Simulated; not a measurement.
# How the band gap of BiVO₄ (I4₁/a, No. 88, 12 atoms in the cell; start mp-23044; high-temperature phase) moves with the method

No measured value is used here.

| level (code) | value (eV) |
|---|---|
| dielectric-dependent PBEsol hybrid | ___ |
| HSE06 | 3.27 |
| PBE0 | 3.98 |

Problem. Fill in the missing entries.

Solution. 
- dielectric-dependent PBEsol hybrid, value (eV): 3.12

Computed values are for a static lattice. Levels without +SOC have no spin–orbit coupling; where heavier elements are present it shifts gaps, mostly down, and can invert bands.  The dielectric-dependent PBEsol hybrid took an exact-exchange fraction of 0.139 (1/ε∞ as computed). Values are at the PBEsol cell. The program's density-functional and Hartree–Fock values are scalar-relativistic unless marked +SOC, with PAW data made under PBE.

A start named mp-… is a Materials Project structure, which need not be a measured phase.
